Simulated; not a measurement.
```
CELL_PARAMETERS angstrom
      3.15398     0.00000     0.00000
     -1.57699     2.73143     0.00000
      0.00000     0.00000    33.56000
ATOMIC_POSITIONS crystal
  S  0.66667 0.33333 0.27192
  Mo 0.33333 0.66667 0.31863
  S  0.66667 0.33333 0.36522
  S  0.00000 0.00000 0.45340
  Mo 0.33333 0.66667 0.50000
  S  0.00000 0.00000 0.54660
  S  0.66667 0.33333 0.63478
  Mo 0.33333 0.66667 0.68137
  S  0.66667 0.33333 0.72808
```

Methods: PBE+D3(BJ) (plane waves to 420 eV, PAW); PBE+D3(BJ) with spin-orbit coupling (plane waves to 420 eV, PAW). Geometries and values that name no level are of the first. Values not marked SOC have no spin–orbit coupling; the runs are not spin-polarised; PBE gaps are too small against experiment. Its k-point mesh 12×12×1, Fermi–Dirac width 0.01 eV. A dipole correction is on.

Q: Name the layers and their stacking, and give its gap.

A: 3 layers of MoS2, started at antiparallel, shifted by (2/3,1/3) (MoS2 trigonal-prismatic (1H); facing atoms over hollows or bridges).
| Quantity | Result |
|---|---|
| step of the vacuum level across the stack (top less bottom) | 0.00 eV |
| PBE gap over the mesh and listed points off it | 1.09 eV, indirect (lowest direct gap 1.74 eV) |
| valence and conduction edges under the vacuum level of the lower face | 5.30 and 4.21 eV |
| PBE+SOC gap at the same geometry | 1.08 eV |
